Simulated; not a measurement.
Defect: Ta-vacancy pair (Ta on one host Rh site, one Rh site vacant) in fcc Rh, neutral cell. All values below come from PBE, PAW (plane waves to 420 eV).

32-site cell at the relaxed PBE lattice, a 2×2×2 k-point mesh shifted by half a step, smearing 0.10 eV, spin-restricted, no finite-size correction. Energies are static. Spin-orbit coupling is left out. Forms of the defect that were not tried may lie lower. The start lies 0.56 eV above the lowest site run (PBE).

Barriers: single points on a 4×4×4 k-point mesh shifted by half a step at the bands' geometries (they differ from the bands' own by up to 0.18 eV, and are uncertain by about as much).

The step: one Rh atom jumps into the vacancy from a nearby Rh site (Ta-vacancy distance between ideal sites 2.71 → 5.42 Å); the atom moves 2.58 Å along (0.00, -0.48, -0.48) of the unit cell; the moving atom starts with neighbours 4 Rh at 2.67, 2 Rh at 2.70, 4 Rh at 2.74, Rh at 2.79 Å and ends with 4 Rh at 2.68, 2 Rh at 2.71, 4 Rh at 2.73; Ta at 2.76 Å.

Task: Estimate the migration barrier of this step that PBE, PAW returns for this input.

Result: 1.48 eV forward and 2.04 eV backward. At the saddle the moving atom has neighbours 4 Rh at 2.49, 2 Rh at 2.94, 2 Rh at 2.98 Å. The saddle point's order was not checked, and it lies on a symmetry element of the cell, where a band can be held.
